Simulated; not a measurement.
A structure of In-slab on GaN-ML (a run towards one local minimum of the spacing) (facing In atop Ga, held by symmetry; GaN-ML a predicted or substrate-bound sheet, here free; layers strained to one cell) off equilibrium:

```xyz
6
Lattice="3.2070 0.0000 0.0000 -1.6035 2.7774 0.0000 0.0000 0.0000 29.2410" Properties=species:S:1:pos:R:3 pbc="T T T"
Ga     0.0000     1.8516     9.0000
N      1.6035     0.9258     9.0000
In     0.0000     1.8516    12.1000
In     0.0000     0.0000    14.8136
In     1.6035     0.9258    17.5271
In     0.0000     1.8516    20.2406
```

All values below come from PBE+D3(BJ) (plane waves to 420 eV, PAW). Spin–orbit coupling is left out. Its k-point mesh 15×15×1, Fermi–Dirac width 0.05 eV. A dipole correction is on.

What forces act on the atoms (eV/Å, in the order given)?


| atom | Fx | Fy | Fz |
|---|---|---|---|
| Ga1 | 0.000 | 0.000 | 0.059 |
| N2 | 0.000 | 0.000 | -0.327 |
| In3 | 0.000 | 0.000 | 0.090 |
| In4 | 0.000 | 0.000 | 0.153 |
| In5 | 0.000 | 0.000 | -0.146 |
| In6 | 0.000 | 0.000 | 0.169 |
